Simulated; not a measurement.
Consider InP in the zinc blende structure (space group F-43m, No. 216; a = 5.878 Å). Axes: x, y, z lie along the cube axes.

All numbers come from PBEsol, no spin-orbit coupling.

For the base:

The band gap comes out as 0.57 eV.

Now apply this change: uniaxial strain ε_zz = +3.00 %, all other strain components held at zero, atoms relaxed at fixed cell.

Task: How does this affect the stress?

Result: The stress (xx, yy, zz, yz, xz, xy; compression positive) is (-1.42, -1.42, -2.75, 0.00, 0.00, 0.00) GPa.

Task: Predict the new band gap.

Result: The band gap shrinks by 0.21 eV (0.57 eV → 0.36 eV).

No phonon test of stability was made.
